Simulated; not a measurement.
Faces of germanium at Δμ(H) = −1.0 eV and Δμ(Cl) = −1.8 eV: the lowest computed structure of each face and its surface energy. Each slab's bottom is built like the top and closed by H; its share is half the symmetric H-closed slab's excess energy. Atoms count from the bulk crystal, ½ H2 and ½ Cl2 at 0 K; no zero-point or thermal terms; pairings within the small cells named, not the largest reconstructions. Small differences also carry the error of unlike k-meshes.

These are PBE (plane waves to 420 eV, PAW) values and carry that method's errors.

```csv
face,area of the 1x1 cell (Å²),structures tried,lowest structure,γ (J/m²)
(100),16.6,18,"2 pairs of surface atoms bonded, Cl on every dangling bond",___
(110),23.5,7,"Cl on 1 of 2 dangling bonds, none on a one-bond Ge at depth 0.0 Å",___
(111),14.4,9,Cl on every dangling bond,0.74
(112),40.6,16,"1 pair of surface atoms bonded, Cl on every dangling bond",0.86
(113),27.5,26,"1 pair of surface atoms bonded, no caps",___
(115),43.1,39,"2 pairs of surface atoms bonded, Cl on both atoms of one pair (paired Ge at depth 1.1 Å) alone",___
(117),59.2,20,"3 pairs of surface atoms bonded, Cl on every dangling bond",0.85
(210),37.1,12,"rebonded: 1 pair of surface atoms bonded, Cl on every dangling bond",0.94
(221),49.8,12,Cl on every dangling bond,0.91
```

Task: Fill in the missing entries.

Result: 
- (100), γ (J/m²): 0.75
- (110), γ (J/m²): 1.00
- (113), γ (J/m²): 0.84
- (115), γ (J/m²): 0.80
